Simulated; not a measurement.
## MoS2 under a change: holes 2.0×10^21 cm⁻³

Start from MoS2 (space group R3m, No. 160; a = 3.1754 Å, c = 18.5860 Å (hexagonal axes); layered, stacked along the Cartesian z axis).

One thing is altered: 0.108 holes added to each cell, a density of 2.0×10^21 cm⁻³, with a uniform compensating background at fixed cell and a 300 K Fermi–Dirac width.

Computed with plane-wave PAW DFT at the r2SCAN+rVV10 level (unnamed code 500 eV), spin-orbit coupling left out, earlier PAW set. Γ-centred 21×21×21 mesh, Fermi–Dirac width 0.0259 eV.

The gap between the host's bands falls by 0.04 eV (1.02 eV → 0.98 eV) and the gap character is still indirect, T → k = (0.143, 0.476, -0.191) in the run's primitive reciprocal basis. The Fermi level relative to the doped band's edge (positive inside the band; to 0.05 eV) amounts to +0.70 eV.

Final structure:

```xyz
3
Lattice="1.5877 0.9167 6.1953 -1.5877 0.9167 6.1953 0.0000 -1.8333 6.1953" Properties=species:S:1:pos:R:3 pbc="T T T"
Mo     0.0000     0.0000     0.0002
S      0.0000     0.0000    13.9394
S      0.0000     0.0000    10.8412
```
Cell charge +0.108199.

Cost of the whole job for the changed cell (relaxation, final SCF and bands): roughly 12 core-minutes.

Charged cell with a jellium background: band edges are those of the host's band count, energies are not comparable with the neutral cell, and many-body gap narrowing is missing. Whether these cells are dynamically stable was not tested.
